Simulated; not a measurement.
Migration of interstitial Li, charge +1, in different hosts. Computed with PBE, PAW (plane waves to 420 eV).

Barriers are those of the lowest checked hop between equivalent sites, from the lowest site run (climbing-image NEB, static, fixed cells, no finite-size terms; on the finer meshes named, energies are single points at the band's geometries). One hop need not carry long-range diffusion, and untried routes could be lower. Saddle orders were checked for a part of the study's bands only and are not shown. Charge states are imposed.

```tsv
Host	Route	Hop (Å)	Neighbours at the saddle	Barrier (eV)	Cell
rock-salt NaCl	Li moves farthest	2.84	2 Cl at 2.15; Na at 2.69, Na at 2.71 Å	0.80	64 sites, 2×2×2 shifted
ferroelectric LiNbO3	Li moves farthest	3.09	Li at 2.24; 2 O at 1.83, O at 1.94, O at 2.17 Å	0.98	120 sites, 2×2×2 shifted along c
2H silicon carbide	Li moves farthest	2.54	3 C at 1.85; 3 Si at 1.97 Å	[?]	72 sites, 2×2×2 shifted along c
orthorhombic SrSnO3	Li moves farthest	1.28	O at 1.80, O at 1.83, 2 O at 2.20 Å	0.13	80 sites, 2×2×2 shifted
rock-salt LiF	Li moves farthest	1.33	3 F at 1.75, F at 2.15 Å	0.24	64 sites, 2×2×2 shifted
```

Q: Complete the blanks.

A: 
- 2H silicon carbide, Barrier (eV): 1.81
